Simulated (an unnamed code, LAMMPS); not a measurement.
**Ge sphere of 47 atoms, radius 0.65 nm, coherent in Si, 6x6x6 cubic cells at the host's lattice parameter**

Cell 32.82 × 32.82 × 32.82 Å, Si1681Ge47, 1728 atoms. Prepared with Tersoff's 1989 multicomponent potential (SiCGe.tersoff) (LAMMPS): minimisation. 

That structure was relaxed on with the unnamed code with PBE, support functions at accuracy medium on the grid of 370 eV. Basis: localised support functions (accuracy medium) on a full density matrix. k-points: zone centre alone; occupations: Fermi-Dirac, 0.010 eV; spin polarisation not allowed. Spin-orbit coupling is left out.

What does DFT change in the classical structure?

Over 3 steps in the fixed cell, atoms move by 0.005 Å root mean square, 0.02 Å at most.
| quantity | classical minimum | after DFT steps |
|---|---|---|
| 4-fold atoms (%) | 100.0 | 100.0 |
| spread of bond angles (°) | 0.4 | 0.5 |
